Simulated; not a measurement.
Ag2S, pressure series

The parent structure is Ag2S in the anti-fluorite structure (space group Fm-3m, No. 225; a = 6.236 Å; a model cell, its experimental status unchecked).

Cell and atoms are relaxed at each pressure.

Levels (PAW, earlier PAW set): PBE (420 eV, no SOC); PBEsol (420 eV, spin-orbit coupling left out).

The base cell above is that of PBE; each level relaxes its own structures.

```tsv
case	volume per atom, PBE	volume per atom, PBEsol
pressure −2 GPa	20.92 Å³	19.33 Å³
pressure −1 GPa	20.55 Å³	19.07 Å³
pressure 1.8 GPa	19.69 Å³	18.44 Å³
pressure 4.2 GPa	19.10 Å³	17.99 Å³
pressure 9 GPa	18.17 Å³	17.25 Å³
pressure 18 GPa	16.94 Å³	16.22 Å³
pressure 30 GPa	15.81 Å³	15.25 Å³
pressure 45 GPa	14.81 Å³	14.37 Å³
pressure 60 GPa	14.07 Å³	13.69 Å³
```

PBE lies above PBEsol in every row, by 0.38 Å³ to 1.59 Å³. They put the cases in the same order.

Load acts through the strain it causes; cell and atoms are relaxed under it. Stability against distortions was not tested. No other phases were tried under pressure. All final runs are without spin polarisation. This is not the structure that Ag2S has at room temperature and ambient pressure.
